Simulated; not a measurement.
The slab is Si(100) 2x1 dimer surface, one row of 4 dimers, 5 layers, bottom layer H-capped and fixed, every top atom capped by H; cell 7.7 x 15.3 Å; two neighbouring H replaced by NH2; about 5 Å thick over the host's atoms, 24 atoms held; the lower dihydride is canted and the layers over it are shifted sideways by a few tenths of an Å, alike in all states. All values below come from PBE-D3(BJ) (plane waves to 420 eV, PAW). k mesh 2 x 1 x 1. Some slab states were started with spin and the others were run without it. No spin-orbit coupling. A thicker slab, a larger cell or a denser mesh can move such energies by a tenth of an eV or more. Energies are static: no zero-point or thermal part. Each state was relaxed from one prepared geometry.

End state of this step: TMI, bound to one N-H group, takes the H of a neighbouring group, which it binds too. Atoms near the product:

```csv
atom,x (Å),y (Å),z (Å)
H(29),1.132,0.630,9.009
H(30),1.121,4.517,8.972
H(31),4.590,4.501,9.001
H(66),0.561,3.580,11.441
H(67),1.213,7.172,9.621
In(a0),-0.748,8.727,10.362
C(a1),-1.035,7.115,11.803
H(a2),-1.052,6.151,11.276
H(a3),-0.209,7.094,12.524
H(a4),-1.974,7.231,12.358
C(a5),-1.008,10.872,10.424
H(a6),-1.956,11.136,10.908
H(a7),-0.182,11.320,10.989
H(a8),-1.001,11.285,9.411
C(a9),1.577,3.817,11.774
H(a10),1.743,4.897,11.690
H(a11),1.703,3.509,12.817
H(a12),2.299,3.287,11.144
```

Q: What energy does it take to move CH4 into the gas, one a cell, with the surface relaxed behind it, and what are its closest contacts before it leaves?

A: 0.11 eV. Its closest contacts to the rest of the cell: H(66)...H(30) 2.70 Å, H(a12)...H(30) 2.76 Å, H(a10)...H(30) 2.81 Å.

Here TMI is trimethylindium.
